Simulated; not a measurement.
Results of r²SCAN (plane waves, PAW) for Al₄C₃ (R-3m, No. 166).

Run with plane-wave cutoff 560 eV, 12×12×12 k mesh, Fermi–Dirac smearing 0.01 eV, scalar-relativistic PAW data made under PBE.

Computed at the level's own relaxed cell.

### Question
Estimate the lattice parameter c, volume per atom, direct gap at Γ, band gap and bulk modulus B0 that the calculation returns.

### Answer

lattice parameter c: 24.947 Å
volume per atom: 11.46 Å³/atom
direct gap at Γ: 3.51 eV
band gap: 1.71 eV (indirect)
bulk modulus B0: 171 GPa

Note: the bulk modulus comes from volumes at which shape and atoms were relaxed.

Computing time: roughly 19 core-minutes.
